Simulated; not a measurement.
CsCl-type CoAl was calculated with PBE (PAW), without spin polarisation, so any moments on surface Co atoms are left out.

A relaxed, unreconstructed slab of the (110) face has 12 atoms, two equal faces of 11.510 Å² each and an energy of -33985.9745 eV. A bulk cell of 4 atoms with the same orientation and in-plane k mesh has -11329.6810 eV. Energies are extrapolated to zero smearing.

Settings: plane-wave cutoff 500 eV, 20×14×1 k mesh (along the axes of the cell as run), Fermi–Dirac smearing 0.1 eV, scalar-relativistic PAW data made under PBE.

Worked out: γ = (E_slab − N E_bulk per atom)/2A = [-33985.9745 − 12 × (-11329.6810/4)]/(2 × 11.510) = 0.1333 eV/Å². With 16.022 J/m² per eV/Å² this is 2.14 J/m², or 1.53 eV per surface cell and face.
